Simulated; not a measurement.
Cell and atoms of molten carbon (C80): The frame is taken from the liquid, at a set temperature of 4500 K (mean kinetic temperature of the stretch 4773 K), run with the CHGNet potential and a short-range wall. The volume is set by the preparation, not predicted. It is a model cell: composition and starting density were chosen by hand, and all elements were melted together. Levels lie close to the Fermi energy in this frame, and no moments were tried. The stretch lasted under a few ps.

```
C
1.0
    8.97102     0.00000     0.00000
    0.00000     8.97102     0.00000
    0.00000     0.00000     8.97102
C
80
Direct
  0.61931   0.25282   0.90854
  0.06817   0.07839   0.04607
  0.94097   0.72425   0.71101
  0.40255   0.39572   0.66311
  0.66035   0.95889   0.89492
  0.46849   0.72285   0.53558
  0.61477   0.35282   0.05123
  0.41898   0.00788   0.40684
  0.23673   0.12992   0.29058
  0.97459   0.79373   0.48576
  0.05085   0.40225   0.81534
  0.78298   0.73757   0.96052
  0.83737   0.05861   0.40628
  0.93099   0.43350   0.44411
  0.33752   0.20291   0.20927
  0.29458   0.88273   0.39382
  0.56213   0.77347   0.07352
  0.94678   0.66863   0.01204
  0.68663   0.08468   0.99956
  0.72620   0.14313   0.14852
  0.88978   0.95509   0.52201
  0.28594   0.34933   0.41810
  0.23847   0.12996   0.99458
  0.28271   0.77829   0.70327
  0.34457   0.34542   0.29268
  0.92841   0.66653   0.86584
  0.65577   0.48173   0.72508
  0.96770   0.32383   0.94195
  0.89680   0.71222   0.37256
  0.35763   0.80144   0.54768
  0.49443   0.74445   0.20587
  0.25167   0.92374   0.74721
  0.94108   0.29232   0.37493
  0.43453   0.92457   0.92635
  0.15350   0.79322   0.41702
  0.55658   0.71954   0.43355
  0.01799   0.50066   0.55074
  0.98386   0.60421   0.26180
  0.74007   0.84726   0.84881
  0.86433   0.86410   0.74114
  0.98899   0.66099   0.57774
  0.77331   0.93180   0.31342
  0.54236   0.55468   0.84500
  0.14036   0.43593   0.10510
  0.90310   0.30718   0.19243
  0.13700   0.84505   0.26843
  0.63730   0.29389   0.18185
  0.39205   0.47501   0.81779
  0.18356   0.44863   0.94773
  0.66868   0.66721   0.03312
  0.33446   0.34519   0.93587
  0.64910   0.28213   0.74004
  0.28016   0.66354   0.04516
  0.61660   0.73763   0.31600
  0.10601   0.40774   0.64885
  0.63915   0.13699   0.67281
  0.54001   0.45209   0.57468
  0.26369   0.59864   0.89899
  0.18814   0.80724   0.10617
  0.76629   0.20001   0.42829
  0.93450   0.39540   0.07477
  0.70275   0.00822   0.21243
  0.30183   0.95737   0.90089
  0.10294   0.15302   0.36608
  0.47677   0.98017   0.56527
  0.94799   0.18947   0.01935
  0.67300   0.31084   0.37463
  0.10152   0.92877   0.05492
  0.10706   0.05511   0.49872
  0.89847   0.99597   0.66288
  0.32892   0.49710   0.21135
  0.64315   0.52445   0.99409
  0.01894   0.50921   0.14421
  0.39622   0.63221   0.18354
  0.77615   0.76312   0.29372
  0.56933   0.33179   0.46949
  0.32215   0.22351   0.05154
  0.24190   0.38728   0.58267
  0.54300   0.90541   0.00960
  0.61553   0.99689   0.65277
```

These are PBE-D3(BJ), scalar-relativistic without spin-orbit coupling (plane waves to 420 eV, PAW) values and carry that method's errors. Sampling: one k-point at (1/4, 1/4, 1/4); Fermi-Dirac width 0.1 eV; no spin polarisation. One k-point is coarse where levels lie close to the Fermi energy, as here: forces can move by some tenths of an eV/Å on a denser mesh.

What static pressure (without the ions' kinetic part) does the frame have on this sampling and cutoff?

2.73 GPa

Which atoms bear the largest forces, and how large is the r.m.s. force component?

C23 (13.58 eV/Å along [-0.57, -0.66, -0.49]), C22 (11.06 eV/Å along [-0.34, 0.20, 0.92]), C30 (9.99 eV/Å along [-0.76, 0.44, 0.48]), C7 (9.33 eV/Å along [0.06, 0.60, -0.80]), C77 (8.71 eV/Å along [0.69, 0.60, 0.41]), C63 (8.55 eV/Å along [-0.62, 0.62, -0.48]), C54 (8.51 eV/Å along [0.41, -0.08, -0.91]), C6 (8.14 eV/Å along [0.69, -0.71, 0.14]). The r.m.s. component is 3.14 eV/Å.
